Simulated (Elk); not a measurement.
**A self-consistent single point of Rb2S (Fm-3m, 3 atoms in the cell) with Elk**

Method: Elk 10.2.4 with PBEsol, all-electron FP-LAPW, Elk's shipped species files, default APW+lo basis.

Input:

```
tasks
  0

xctype
  22

rgkmax
  7.0

stype
  3

swidth
  0.00183747

scale
  1.889726125

avec
    0.0000000000    3.8221640000    3.8221640000
    3.8221640000    0.0000000000    3.8221640000
    3.8221640000    3.8221640000    0.0000000000

atoms
  2   : nspecies
  'Rb.in'   : spfname
  2   : natoms; atposl, bfcmt below
  0.7500000000  0.7500000000  0.7500000000    0.0 0.0 0.0
  0.2500000000  0.2500000000  0.2500000000    0.0 0.0 0.0
  'S.in'   : spfname
  1   : natoms; atposl, bfcmt below
  0.0000000000  0.0000000000  0.0000000000    0.0 0.0 0.0

ngridk
  5 5 5
```

Output (repeated stretches shortened):

```
│ Elk code version 10.2.4 │

All units are atomic (Hartree, Bohr, etc.)

│ Ground-state run starting from atomic densities │

Lattice vectors :
   0.000000000       7.222843165       7.222843165
   7.222843165       0.000000000       7.222843165
   7.222843165       7.222843165       0.000000000

Unit cell volume      :    753.6237040
Brillouin zone volume :   0.3291433273

Muffin-tin inner radius fraction :   0.1000000000E-01

Nuclei treated as point charges

Species :    1 (Rb)
 parameters loaded from : Rb.in
 name : rubidium
 nuclear charge    :   -37.00000000
 electronic charge :    37.00000000
 atomic mass :    155798.2684
 muffin-tin radius :    2.600000000
 number of radial points in muffin-tin :    597
 atomic positions (lattice), magnetic fields (Cartesian) :
   1 :  -0.25000000 -0.25000000 -0.25000000    0.00000000  0.00000000  0.00000000
   2 :   0.25000000  0.25000000  0.25000000    0.00000000  0.00000000  0.00000000

Species :    2 (S)
 parameters loaded from : S.in
 name : sulphur
 nuclear charge    :   -16.00000000
 electronic charge :    16.00000000
 atomic mass :    58450.91926
 muffin-tin radius :    2.200000000
 number of radial points in muffin-tin :    397
 atomic positions (lattice), magnetic fields (Cartesian) :
   1 :   0.00000000  0.00000000  0.00000000    0.00000000  0.00000000  0.00000000

Total number of atoms per unit cell :    3

Spin treatment :
 spin-unpolarised

Number of Bravais lattice symmetries :   48
Number of crystal symmetries         :   48
Crystal has inversion symmetry
Real symmetric eigensolver will be used

k-point grid :      5     5     5
k-point offset :    0.000000000       0.000000000       0.000000000
k-point set is reduced with full crystal symmetry group
Total number of k-points :       10

Muffin-tin radius times maximum |G+k| :    7.000000000
 using average radius
Maximum |G+k| for APW functions       :    2.837837838
Maximum (1/2)|G+k|²                   :    4.026661797
Maximum |G| for potential and density :    12.00000000
 potential will be trimmed for |G| > 2 gkmax
Constant for pseudocharge density :    8
Radial integration step length :    4

G-vector grid sizes :     40    40    40
Number of G-vectors :    22123

Maximum angular momentum used for
 APW functions                      :    8
 outer part of muffin-tin           :    6
 inner part of muffin-tin           :    1

Total nuclear charge    :   -90.00000000
Total core charge       :    66.00000000
Total valence charge    :    24.00000000
Total excess charge     :    0.000000000
Total electronic charge :    90.00000000

Effective Wigner radius, rₛ :    1.259721313

Number of empty states         :   12
Total number of valence states :   24
Total number of core states    :   66

Total number of local-orbitals :   21

Exchange-correlation functional :     22     0     0
 PBEsol, Phys. Rev. Lett. 100, 136406 (2008)
 gradient requirement :    1
 generalised gradient approximation (GGA)

Smearing type :    3
 Fermi-Dirac
Smearing width :   0.1837470000E-02
Effective electronic temperature (K) :    580.2271348

Mixing type :    3
 Broyden mixing, J. Phys. A: Math. Gen. 17, L317 (1984)

Kohn-Sham potential initialised from atomic data

│ Self-consistent loop started │
│ Loop number : 1 │
 total energy                :     -6364.23246310
│ Loop number : 2 │
 total energy                :     -6364.19483892
RMS change in Kohn-Sham potential (target) :   0.3122738085     (  0.1000000000E-05)
Absolute change in total energy (target)   :   0.3762417769E-01 (  0.1000000000E-03)
│ Loop number : 3 │
 total energy                :     -6363.88711647
RMS change in Kohn-Sham potential (target) :   0.2947472809     (  0.1000000000E-05)
Absolute change in total energy (target)   :   0.3171284990     (  0.1000000000E-03)
│ Loop number : 4 │
 total energy                :     -6361.40751095
RMS change in Kohn-Sham potential (target) :   0.1733560609     (  0.1000000000E-05)
Absolute change in total energy (target)   :    2.558887647     (  0.1000000000E-03)
│ Loop number : 5 │
 total energy                :     -6359.32277699
RMS change in Kohn-Sham potential (target) :   0.6789859614E-01 (  0.1000000000E-05)
Absolute change in total energy (target)   :    2.724455873     (  0.1000000000E-03)
│ Loop number : 6 │
 total energy                :     -6358.38615198
RMS change in Kohn-Sham potential (target) :   0.1952324353E-01 (  0.1000000000E-05)
Absolute change in total energy (target)   :    1.617738972     (  0.1000000000E-03)
│ Loop number : 7 │
 total energy                :     -6358.02967662
RMS change in Kohn-Sham potential (target) :   0.1094053910E-02 (  0.1000000000E-05)
Absolute change in total energy (target)   :   0.7609101021     (  0.1000000000E-03)
│ Loop number : 8 │
 total energy                :     -6358.03486372
RMS change in Kohn-Sham potential (target) :   0.8274829854E-03 (  0.1000000000E-05)
Absolute change in total energy (target)   :   0.1850404246     (  0.1000000000E-03)
│ Loop number : 9 │
 total energy                :     -6358.03013193
RMS change in Kohn-Sham potential (target) :   0.3674230576E-03 (  0.1000000000E-05)
Absolute change in total energy (target)   :   0.5099190182E-01 (  0.1000000000E-03)
│ Loop number : 10 │
 total energy                :     -6358.03311706
RMS change in Kohn-Sham potential (target) :   0.1491218045E-03 (  0.1000000000E-05)
Absolute change in total energy (target)   :   0.9762847022E-02 (  0.1000000000E-03)
│ Loop number : 11 │
 total energy                :     -6358.03397528
RMS change in Kohn-Sham potential (target) :   0.4886706167E-04 (  0.1000000000E-05)
Absolute change in total energy (target)   :   0.1582485458E-02 (  0.1000000000E-03)
│ Loop number : 12 │
 total energy                :     -6358.03445833
RMS change in Kohn-Sham potential (target) :   0.1859709106E-04 (  0.1000000000E-05)
Absolute change in total energy (target)   :   0.8743040598E-04 (  0.1000000000E-03)
│ Loop number : 13 │
 total energy                :     -6358.03451642
RMS change in Kohn-Sham potential (target) :   0.8573144325E-05 (  0.1000000000E-05)
Absolute change in total energy (target)   :   0.7994601310E-04 (  0.1000000000E-03)
│ Loop number : 14 │
 total energy                :     -6358.03452771
RMS change in Kohn-Sham potential (target) :   0.6655447802E-06 (  0.1000000000E-05)
Absolute change in total energy (target)   :   0.3127463060E-04 (  0.1000000000E-03)
Convergence targets achieved

│ Loop number : 15 │

Energies :
 Fermi                       :     0.102538992284
 sum of eigenvalues          :     -3720.89625774
 electron kinetic            :      6528.02730337
 core electron kinetic       :      6438.91062486
 Coulomb                     :     -12662.9156312
 Coulomb potential           :     -9956.27545543
 nuclear-nuclear             :     -565.316259726
 electron-nuclear            :     -14238.9232876
 Hartree                     :      2141.32391606
 Madelung                    :     -7684.77790350
 xc potential                :     -292.648105674
 exchange                    :     -218.295844847
 correlation                 :     -4.85035218760
 electron entropic           :    -0.108481455152E-10
 total energy                :     -6358.03452488

Density of states at Fermi energy :   0.1418485393E-06
 (states/Hartree/unit cell)

Estimated indirect band gap :   0.7591055271E-01
 from k-point      9 to k-point      1
Estimated direct band gap   :   0.9080909541E-01
 at k-point      1

Charges :
 core                        :    66.00000000
 valence                     :    24.00000000
 interstitial                :    4.701927644
 muffin-tins (core leakage)
  species :    1 (Rb)
   atom    1                 :    35.42337961     (  0.9364915922E-04)
   atom    2                 :    35.42337961     (  0.9364915922E-04)
  species :    2 (S)
   atom    1                 :    14.45131314     (  0.6965565471E-04)
 total in muffin-tins        :    85.29807236
 total calculated charge     :    90.00185943
 total charge                :    90.00000000
 error                       :   0.1859431011E-02

│ Self-consistent loop stopped │
```

The run converged in 15 iterations. The count includes the last loop, which Elk runs after its targets are met.

The starting cell comes from a database of computed structures (which also holds hypothetical and non-ambient phases and stackings), without a prior relaxation at this level. Its lattice was rescaled by a random factor within 2.5 % of one. Values depend on the basis (sphere radii, cutoffs, local orbitals), which need not be converged.
